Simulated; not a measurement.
L1₂ (Cu3Au-type) Cu3Au, treated with r²SCANh (PAW).

Settings: plane-wave cutoff 520 eV, 8×8×8 k mesh, Fermi–Dirac smearing 0.05 eV, no spin polarisation, scalar-relativistic PAW data made under PBE.

The volume scan:

| V (Å³/atom) | E − E_lowest (meV/atom) | P (GPa) |
|---|---|---|
| 12.409 | 18.27 | 9.26 |
| 12.735 | 4.52 | 4.37 |
| 12.880 | 1.45 | 2.42 |
| 13.062 | 0.00 | 0.16 |
| 13.388 | 3.45 | -3.45 |
| 13.715 | 13.70 | -6.53 |

Problem. Estimate the bulk modulus and its pressure derivative from these points.

Solution. V0 = 13.075 Å³/atom, B0 = 155 GPa, B′ = 5.1 (fit to the energies at full precision).

Measured, for comparison: equilibrium volume per atom 13.18 Å³/atom (temperature not stated, not corrected to a static lattice; as tabulated in Nepal et al. (2019), arXiv:1905.09348). Computed (rounded) less measured: equilibrium volume per atom -0.8 %. A static lattice is as a rule a little smaller and stiffer than an uncorrected measurement, which narrows the difference in the equilibrium volume per atom and would widen misses of the other sign.

Note: the run has no spin polarisation, so it can have missed a magnetic state.

Spin–orbit coupling is not included; it can shift volumes and moduli of such heavy elements.

Computed values are for the static lattice.

The result took roughly 50 core-minutes.

The program is a quantum-chemistry and plane-wave code.
